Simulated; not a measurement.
The reference is MgSe in the rock salt structure (space group Fm-3m, No. 225; a = 5.4724 Å). Axes: x, y, z lie along the cube axes.

All numbers come from r2SCAN (PAW, no SOC).

Base values:

* **Band gap**: 2.48 eV
* **Valence-band top at Γ**: 0.00, 0.00, 0.00 eV

Modification: tensor shear ε_xy = +1.43 % (engineering shear γ = 0.0286); the atoms relax in the strained cell.

Task: Predict the new stress, band gap, valence-band top at Γ and energy relative to the base.

Result: The stress (xx, yy, zz, yz, xz, xy; compression positive) is (0.03, 0.03, -0.04, 0.00, 0.00, -1.39) GPa; the band gap drops by 0.17 eV, from 2.48 eV to 2.31 eV; the valence-band top at Γ (three highest levels, from the VBM) becomes 0.00, -0.15, -0.28 eV (base: 0.00, 0.00, 0.00 eV); the energy increases by 2.5 meV/atom.

Whether these cells are dynamically stable was not tested.
